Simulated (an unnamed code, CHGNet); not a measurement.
# MgCl2 (R-3m, No. 166): lattice parameter c by level of theory

No measured value is used here.

Task: Put these levels in order of the lattice parameter c that they give for MgCl2 (R-3m, No. 166), smallest first: CHGNet-r²SCAN (CHGNet), LDA (unnamed code), PBE-D3(BJ) (unnamed code).

Result: LDA (17.107 Å), PBE-D3(BJ) (17.602 Å), CHGNet-r²SCAN (18.335 Å)

CHGNet-r²SCAN, PBE-D3(BJ), LDA: the relaxation could not lower the start's symmetry, so the cell can be a saddle point above a distorted one. The unnamed code's density-functional and Hartree–Fock values are scalar-relativistic unless marked +SOC, with PAW data made under PBE.

Machine-learned potentials (CHGNet-r²SCAN) are trained on DFT data, which may include these solids.
